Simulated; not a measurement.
A periodic model of amorphous In24O37Na2:

```
In24Na2O37
1.0
    9.80270     0.13204     0.04099
    0.13204     9.77964     0.16502
    0.04099     0.16502     9.31281
In O Na
24 37 2
Direct
  0.12415   0.13120   0.39988
  0.43800   0.89652   0.94418
  0.82073   0.02997   0.29463
  0.06197   0.68976   0.04017
  0.32014   0.54471   0.85323
  0.59460   0.11746   0.62579
  0.69242   0.57827   0.93692
  0.72155   0.66386   0.27957
  0.03434   0.37275   0.95691
  0.07592   0.06244   0.04448
  0.21579   0.38858   0.24472
  0.45861   0.02077   0.30511
  0.41934   0.76625   0.56730
  0.65572   0.46543   0.61574
  0.38127   0.23210   0.93962
  0.13163   0.86550   0.72468
  0.08131   0.77717   0.37200
  0.79057   0.88966   0.93488
  0.92593   0.13746   0.66499
  0.71034   0.22973   0.94857
  0.57205   0.35504   0.28851
  0.32120   0.39082   0.55443
  0.78706   0.77301   0.60248
  0.39760   0.67761   0.21473
  0.33442   0.83804   0.75933
  0.83133   0.81918   0.37240
  0.81673   0.05722   0.06427
  0.08572   0.56360   0.86669
  0.27947   0.33107   0.76630
  0.28932   0.04821   0.01259
  0.38667   0.48212   0.33296
  0.52195   0.31447   0.53302
  0.04855   0.96904   0.25793
  0.81951   0.40335   0.00468
  0.29983   0.59366   0.62714
  0.08460   0.60004   0.24678
  0.60961   0.68084   0.50741
  0.26179   0.40077   0.02996
  0.02330   0.87997   0.92235
  0.29476   0.70630   0.01940
  0.74458   0.25692   0.71177
  0.83783   0.70712   0.07033
  0.00036   0.18673   0.86638
  0.12025   0.04999   0.61183
  0.49494   0.96563   0.52490
  0.61953   0.78640   0.87174
  0.58303   0.57237   0.14741
  0.51633   0.86603   0.16666
  0.01646   0.75488   0.58439
  0.63875   0.13512   0.34397
  0.54271   0.09527   0.85280
  0.31611   0.17972   0.32148
  0.12979   0.35624   0.45749
  0.91075   0.16198   0.43872
  0.80494   0.58258   0.71808
  0.54267   0.26638   0.08742
  0.79402   0.96352   0.70399
  0.53592   0.48488   0.81872
  0.29880   0.80484   0.37279
  0.05654   0.25465   0.16138
  0.73345   0.46440   0.38762
  0.92006   0.37069   0.31567
  0.03528   0.52637   0.63488
```

Methods: PBE, scalar-relativistic without spin-orbit coupling; r2SCAN, scalar-relativistic without spin-orbit coupling; HSE06, scalar-relativistic without spin-orbit coupling. Neutral PBE cell, which sets geometry, pressure and energy: sampling: a 2×2×2 Γ-centred mesh; Fermi-Dirac width 0.02 eV; no spin polarisation. Exact exchange is cut at the faces of this 9 Å cell, which leaves hybrid gaps a finite-size error.

A CHGNet melt-quench gave the starting glass, which DFT then relaxed. O atoms were pushed apart during the dynamics, to hinder bonds among them. The hot cell started wider than the set density and was brought back towards it in steps. It is the lowest in DFT energy of 2 quenches. It is a model cell: composition and starting density were chosen by hand, and all elements were melted together. No dispersion term was used. The quench was far faster than any real one, so the model tends to hold more defects than a real film. Values belong to this one cell and scatter from quench to quench. The volume was held where the preparation left it and the shape relaxed.

Question: Give the pressure and the spacing of the highest filled and lowest empty levels.

Answer: 
The pressure on a 2×2×2 Γ-centred mesh is 0.81 GPa and the largest force and stress component on that mesh (the relaxation ran on the zone centre alone) is 0.06 eV/Å and 1.0 GPa. The level gap on a 2×2×2 Γ-centred mesh (PBE) comes out as 0.46 eV, the level gap at the zone centre (PBE) is 0.46 eV and the level gap at the zone centre (r2SCAN) comes out as 0.90 eV. The level gap at the zone centre (HSE06) comes out as 1.85 eV and the distance between the nearest levels spread over more than a fifth of the atoms or a third of the atoms of their main element (six at least) (PBE, zone centre) is 0.67 eV.

Question: At PBE and the zone centre, how localised are the states just below and above the Fermi level (participation number: the atoms over which a state spreads)?

Answer: The highest filled state is spread over 7.4 atoms' worth, largest on O58, with weights by element (charge in smoothed Voronoi cells) O 0.96, In 0.04, Na 0.00. The lowest empty state is spread over 60.1 atoms' worth, largest on In17, with weights by element (charge in smoothed Voronoi cells) O 0.56, In 0.41, Na 0.03.

At PBE the levels at the filled edge of the gap are localised (band-tail or defect states).

Cut-offs for bonds: In-In 3.12 Å, In-O 2.76 Å, In-Na 3.39 Å, O-O 1.58 Å, O-Na 2.78 Å, Na-Na 3.65 Å. Two cations that share two anions don't count as bonded, nor two that share one unless they lie closer than In-In 3.04 Å, In-Na 3.30 Å, Na-Na 3.55 Å.
